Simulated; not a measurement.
The parent structure is HfO2 (space group P4_2/nmc, No. 137; a = 3.604 Å, c = 5.264 Å).

Computed with PBE, scalar-relativistic without spin-orbit coupling.

Carriers are added at fixed cell with a uniform background; the Fermi–Dirac width is that of 300 K.

One change was made to it. Results:

```csv
quantity,base,after
Fermi level relative to the doped band's edge (positive inside the band; to 0.05 eV),–,+0.40 eV
gap between the host's bands,4.67 eV,4.66 eV
```

### Question
Name the change that was made.
A) electrons 2.0×10^22 cm⁻³
B) electrons 3.0×10^21 cm⁻³
C) holes 1.0×10^22 cm⁻³
D) holes 7.0×10^21 cm⁻³

### Answer
B, electrons 3.0×10^21 cm⁻³. For comparison, the gap between the host's bands in the other runs: holes 1.0×10^22 cm⁻³ gives 3.86 eV; electrons 2.0×10^22 cm⁻³ gives 3.51 eV; holes 7.0×10^21 cm⁻³ gives 4.77 eV.

Carriers are added with a uniform compensating background; total energy and stress of such cells depend on the potential's zero and are not compared; many-body gap narrowing is missing at this level. Spin-orbit coupling, missing from the scalar runs, can matter with Hf. Whether these cells are dynamically stable was not tested. This is not the structure that HfO2 has at room temperature and ambient pressure.
